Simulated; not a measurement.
Defect: interstitial Cu in zinc-blende ZnS, charge state +1. The step: Cu moves alone to another site; the atom moves 3.83 Å along (0.00, -0.50, -0.50) of the unit cell; the moving atom starts with neighbours 4 S at 2.38; 6 Zn at 2.81 Å and ends with 3 S at 2.38, S at 2.39; 3 Zn at 2.80, 3 Zn at 2.82 Å. A PBE band (plane-wave PAW, the Γ point alone, 64 host sites, 37 SCF runs with any check of the saddle's order, static, no finite-size correction) gives a forward barrier of 0.47 eV. The saddle point's order was not checked, and it lies on a symmetry element of the cell, where a band can be held. The charge state is imposed; whether it is stable for some Fermi level was not computed. Sites that were not tried may lie lower.

Single points at the band's start and saddle point can refine it. Rough cost of one point, in units of the band's mean SCF on the same machine:

```json
[
 {"Level": "PBE, a 2×2×2 k-point mesh shifted by half a step", "Cost of one point": "about 7"},
 {"Level": "r2SCAN at 500 eV, the Γ point alone", "Cost of one point": "about 3"}
]
```

Problem. Which of these move the barrier by more than 0.1 eV, and how far does each move it?

Solution. Not one does. PBE, a 2×2×2 k-point mesh shifted by half a step: 0.00 eV; r2SCAN at 500 eV, the Γ point alone: +0.04 eV. Each functional is compared with PBE at the same k-points.

The program is an electronic-structure code.
